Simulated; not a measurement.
AlSb under load (space group R3m), r2SCAN with spin-orbit coupling, rigid bands. Condition of this run: uniaxial stress along [111] of -2 GPa (compression positive) (the target of the relaxation). Band gap 1.22 eV, N_c = 5.12e19 cm⁻³ and N_v = 4.64e18 cm⁻³ at 300 K, direction-averaged conductivity masses of 0.350 mₑ (electrons) and 0.302 mₑ (holes). Take k_BT = 0.02585 eV.

Problem. What built-in voltage has an abrupt junction with N_A = 1e16 and N_D = 1e17 cm⁻³, all dopants ionised?

Solution. V_bi = E_g/e − (k_BT/e) ln(N_c N_v/(N_A N_D)) = 1.22 − 0.02585 × 12.38 = 0.90 V, for the computed gap.

Problem. Find the intrinsic carrier density and the intrinsic Fermi level.

Solution. n_i = √(N_c N_v) exp(−E_g/2k_BT) = 1.54e19 × exp(−23.60) = 8.7e8 cm⁻³. The level lies (k_BT/2) ln(N_v/N_c) = -31 meV from mid-gap (positive towards the conduction band). Each 0.1 eV added to the gap lowers n_i by a factor of 6.9.

Problem. Estimate the thermal injection velocity √(2k_BT/πm) of a ballistic channel from the direction-averaged masses.

Solution. 9.09e6 cm/s for electrons and 9.79e6 cm/s for holes, a ratio of √(m_h/m_e) = 0.929, for dilute carriers. The load makes the masses along [111] differ from those across it, and along [111] the holes are heavier than the electrons, so a real channel's values depend on its direction.

Rigid bands with the computed gap; masses take one relaxation time for all states.
